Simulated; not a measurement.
Surface: C(111) 1x1 surface, 12 top atoms, 3 bilayers, bottom bilayer H-capped and fixed, every top atom capped by H; cell 7.5 x 8.7 Å; about 5 Å thick over the host's atoms, 36 atoms held. All values below come from PBE-D3(BJ) (plane waves to 420 eV, PAW). Sampling: 2x1x1 k points. The slab states were run without spin polarisation. Slab thickness, cell and mesh are as stated and are not converged limits. All energies are electronic energies at 0 K, without vibrations. Each state was relaxed from one prepared geometry.

One AlH3 a cell is brought to C(111):H. Relaxed result near the molecule:

```csv
atom,x (Å),y (Å),z (Å)
H(15),1.258,2.176,7.819
H(47),3.773,2.167,7.817
H(62),2.508,4.357,7.817
H(63),3.773,6.529,7.819
H(79),6.287,2.176,7.819
H(94),5.037,4.357,7.817
Al(a0),3.785,3.627,9.930
H(a1),3.755,5.222,10.010
H(a2),2.421,2.805,10.014
H(a3),5.181,2.859,10.016
```

**Question.** What is the adsorption energy against the free AlH3 and the slab before, and how much of it is dispersion?

**Answer.** -0.36 eV (negative: bound); the D3 term gives -0.28 eV of it. Its closest contacts to the rest of the cell: H(a1)...H(63) 2.55 Å, H(a3)...H(79) 2.55 Å, Al(a0)...H(94) 2.56 Å.

Here AlH3 is the monomer.
